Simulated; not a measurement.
Take TaC in the rock salt structure (space group Fm-3m, No. 225; a = 4.4759 Å; relaxed with 0.1 eV smearing) as the base. Axes: x, y, z lie along the cube axes.

Structures relaxed with PBE, no spin-orbit coupling.

Base:

Simulated powder pattern, Cu Kα, λ = 1.54184 Å (kinematic, ideal powder, no thermal factors, no anomalous dispersion; the 14 strongest lines at most, above 2 %, up to 2θ = 90°):

```json
[
 {"2θ (°)": "34.71", "I/Imax (%)": "100", "hkl": "(111)"},
 {"2θ (°)": "40.30", "I/Imax (%)": "63", "hkl": "(200)"},
 {"2θ (°)": "58.31", "I/Imax (%)": "43", "hkl": "(220)"},
 {"2θ (°)": "69.68", "I/Imax (%)": "43", "hkl": "(311)"},
 {"2θ (°)": "73.26", "I/Imax (%)": "15", "hkl": "(222)"},
 {"2θ (°)": "87.10", "I/Imax (%)": "7.3", "hkl": "(400)"}
]
```

After one change:

Simulated powder pattern, Cu Kα, λ = 1.54184 Å (kinematic, ideal powder, no thermal factors, no anomalous dispersion; the 18 strongest lines at most, above 2 %, up to 2θ = 90°):

```tsv
2θ (°)	I/Imax (%)
34.22	100
35.16	31
40.00	83
57.22	29
58.48	28
68.40	15
68.97	29
70.11	14
72.10	15
74.33	4.6
86.33	9.6
```

**Question.** What was done to the base?
A) biaxial strain +1.73 %, plane normal [111]
B) biaxial strain −3.51 %, plane normal [001]
C) isotropic strain +1.74 %
D) tensor shear ε_xy = −2.13 %

**Answer.** A, biaxial strain +1.73 %, plane normal [111]. Its volume per atom is 11.46 Å³ against 11.21 Å³, and its space group is R-3m (No. 166).

No symmetry-breaking start was tried, so stability is untested.
